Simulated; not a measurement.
The reference is Ni$_{3}$Si in the Cu3Au type structure (space group Pm-3m, No. 221; a = 3.507 Å; not spin-polarised; relaxed with 0.1 eV smearing). Axes: x, y, z lie along the cube axes.

Computed with PBE (PAW, no spin-orbit coupling).

Strains are applied to the cell and any free atomic positions relax; under biaxial strain the out-of-plane vector relaxes too.

One change was made to it. Results:

| quantity | base | after |
|---|---|---|
| energy relative to the base (free energy F) | 0 meV/atom | +2.9 meV/atom |
| shortest interatomic distance | 4.686 bohr | 4.686 bohr |

Which of these changes matches the shifts?
(A) biaxial strain +0.77 %, plane normal [001], relaxed out of plane
(B) biaxial strain −4.96 %, plane normal [001], relaxed out of plane
(C) biaxial strain −3.80 %, plane normal [001], relaxed out of plane
(D) uniaxial strain ε_zz = +1.67 %

D, uniaxial strain ε_zz = +1.67 %. For comparison, the energy relative to the base in the other runs: biaxial strain −3.80 %, plane normal [001], relaxed out of plane gives +37 meV/atom; biaxial strain −4.96 %, plane normal [001], relaxed out of plane gives +66 meV/atom; biaxial strain +0.77 %, plane normal [001], relaxed out of plane gives +1.2 meV/atom.

Whether these cells are dynamically stable was not tested. Starting moments died away, wholly or in part, for the base; another magnetic solution may exist. The final runs are not spin-polarised.
